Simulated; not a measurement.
## Response to strain in BP

Consider BP in the zinc blende structure (space group F-43m, No. 216; a = 4.537 Å). Axes: x, y, z lie along the cube axes.

Strains are applied to the cell and any free atomic positions relax.

Calculations: plane-wave PAW DFT at the r2SCAN level (unnamed code 500 eV), without spin-orbit coupling.

Notes on the quantities. pressure: mean of the normal stresses, compression positive.

```tsv
variant	pressure	volume per atom	electron mass
base	0.00 GPa	11.67 Å³	1.3 mₑ along k, 0.22 mₑ across (off the special points)
uniaxial strain ε_zz = +0.50 %	-0.84 GPa	11.73 Å³	1.3 mₑ along k, 0.22 mₑ across (off the special points)
uniaxial strain ε_zz = +1.00 %	(withheld)	11.79 Å³	1.3 mₑ along k, 0.22 mₑ across (off the special points)
uniaxial strain ε_zz = +1.50 %	-2.46 GPa	11.85 Å³	1.3 mₑ along k, 0.22 mₑ across (off the special points)
uniaxial strain ε_zz = +2.00 %	-3.24 GPa	11.90 Å³	1.2 mₑ along k, 0.22 mₑ across (off the special points)
uniaxial strain ε_zz = +2.50 %	-4.00 GPa	11.96 Å³	1.2 mₑ along k, 0.22 mₑ across (off the special points)
uniaxial strain ε_zz = +3.00 %	-4.74 GPa	12.02 Å³	1.2 mₑ along k, 0.22 mₑ across (off the special points)
```

Problem. Complete the table.

Solution. 
- uniaxial strain ε_zz = +1.00 %, pressure: -1.66 GPa

The levels and masses belong to the bands next to the band gap. Effective masses come from finite differences of ±0.01 Å⁻¹. Along k means along the line from Γ to the band edge. Whether these cells are dynamically stable was not tested. Labels are those of the standard path for the cell's own space group.
